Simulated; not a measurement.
The reference is SrRuO3 (space group I4/mcm, No. 140; a = 5.482 Å, c = 7.903 Å; ferromagnetic; a cell from a computed database, its experimental status unchecked). Axes: x, y, z lie along a, b, c of the conventional cell.

Level of theory: PBEsol (PAW; 420 eV plane waves; no spin-orbit coupling).

Before the change:

- Pressure: 0.0 GPa
- Largest site moment: 0.83 μB

One thing is altered: tensor shear ε_xy = +2.61 % (engineering shear γ = 0.0522); the atoms relax in the strained cell.

### Question
What does the calculation give for the pressure after the change?

### Answer
The pressure (mean of the normal stresses, compression positive) goes from zero to 0.3 GPa.

### Question
Predict the new largest site moment.

### Answer
The largest site moment decreases by 0.13 μB, from 0.83 μB to 0.70 μB.

The magnetic state is the one reached from the starting moments; the real material's order can differ, and small cells can't hold many antiferromagnetic ones. Whether these cells are dynamically stable was not tested. No Hubbard U is applied, and correlation can decide whether such a compound is a metal.
